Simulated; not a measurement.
Ga on the Si site + 1 H, started at the Si site; H at the bond centre. With PBE, PAW in a 64-site cell of silicon (PBE lattice) with 2×2×2 shifted sampling: neutral formation energy 1.00 eV with the elements as references. In this cell H relaxes off the Ga–Si axis (Cs symmetry).

Question: What does PBE, PAW in a 216-site cell of silicon (PBE lattice) with 2×2×2 shifted sampling give for the same quantities?

Answer: neutral formation energy 0.97 eV with the elements as references. Here H stayed on the Ga–Si axis (near C3v, largest remaining force 0.04 eV/Å), so the small change need not come from cell size alone.

Rough costs on shared machines: about 0.30 core-hours for the first set and 1.8 for the second.
